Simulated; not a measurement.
A computed series for Ge: pressure series

Take Ge in the diamond structure (space group Fd-3m, No. 227; a = 5.6762 Å) as the base.

Cell and atoms are relaxed at each pressure.

Computed with PBEsol (PAW, scalar-relativistic without spin-orbit coupling).

Before the change:

The band gap comes out as zero.

Q: The aim is a band gap between 0.09 eV and 0.16 eV. Which of these changes reaches it?
A. pressure 1.8 GPa
B. pressure −1 GPa
C. pressure 4.2 GPa

A: A, pressure 1.8 GPa. It gives 0.13 eV; pressure −1 GPa gives zero; pressure 4.2 GPa gives 0.26 eV. Changes not listed may reach it too

Load acts through the strain it causes; cell and atoms are relaxed under it. Stability against distortions was not tested. Ge turns to the denser β-tin phase only at higher pressures than those listed here. The zero or small gap of Ge can change with the level of theory.
